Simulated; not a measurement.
The parent structure is Ru in the hcp (Mg type) structure (space group P6_3/mmc, No. 194; a = 2.722 Å, c = 4.294 Å; relaxed with 0.1 eV smearing). Axes: x lies along a and z along c of the hexagonal cell.

All numbers come from PBE (PAW; 420 eV plane waves; no spin-orbit coupling).

Base values:

The shortest interatomic distance is 5.028 bohr.

It is then changed as follows: uniaxial strain ε_xx = −3.00 %, all other strain components held at zero, atoms relaxed at fixed cell.

Question: Predict the new energy relative to the base, stress and shortest interatomic distance.

Answer: The energy increases by 24 meV/atom; the stress (xx, yy, zz, yz, xz, xy; compression positive) comes out as (19.5, 5.9, 5.5, 0.0, 0.0, 0.0) GPa; the shortest interatomic distance decreases by 0.039 bohr (5.028 bohr → 4.989 bohr).

Stability against distortions was not tested. All final runs are without spin polarisation.
